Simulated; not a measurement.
Start from C (space group Pm-3n, No. 223; a = 3.8768 Å; a hypothetical phase, not in the database extracts checked). Axes: x, y, z lie along the cube axes.

Level of theory: PBE (PAW, no spin-orbit coupling).

Strains are applied to the cell and any free atomic positions relax.

One change was made to it. Results:

```tsv
quantity	base	after
energy relative to the base (free energy F)	0 meV/atom	+0.3 meV/atom
shortest interatomic distance	1.938 Å	1.911 Å
pressure (mean of the normal stresses, compression positive)	0.0 GPa	2.2 GPa
```

**Question.** Which change produced these results?
A) uniaxial strain ε_xx = −1.39 %
B) isotropic strain +3.77 %
C) uniaxial strain ε_yy = −0.88 %

**Answer.** A, uniaxial strain ε_xx = −1.39 %. For comparison, the pressure in the other runs: uniaxial strain ε_yy = −0.88 % gives 1.3 GPa; isotropic strain +3.77 % gives -13.6 GPa.

Without a gap, meshes like the base's 12×12×12 leave anisotropic stresses uncertain by several tenths of a GPa, and small strain energies with them. The cubic base is held by its symmetry and is elastically unstable: compressing it along x raises the compressive stress more along y and z (2.9 GPa) than along x (0.6 GPa), so C11 < C12.
